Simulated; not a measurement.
Here is the system:

```
CELL_PARAMETERS angstrom
      3.49812     0.00000     0.00000
     -1.74906     3.02946     0.00000
      0.00000     0.00000     5.64547
ATOMIC_POSITIONS crystal
  In 0.66667 0.33333 0.50045
  In 0.33333 0.66667 0.00045
  N  0.66667 0.33333 0.87955
  N  0.33333 0.66667 0.37955
```

Level of theory: PBEsol, rigid bands (plane waves, PAW, scalar-relativistic). Condition of this run: hydrostatic pressure 5 GPa (the target of the relaxation). Geometry: cell and atoms relaxed with PBEsol, then loaded as said.

Is this a good metal at this level?

No. No gap shows, but r2SCAN opens one on the same cell, so the missing gap may be the functional's error (that test had no spin-orbit coupling). N(E_F) = 0.0050 states/eV a cell at 300 K and the Drude plasma energy along the best axis is 0.191 eV, far under the several eV or more of a simple or noble metal.

Spin-orbit coupling is left out; it can open or close a small gap.
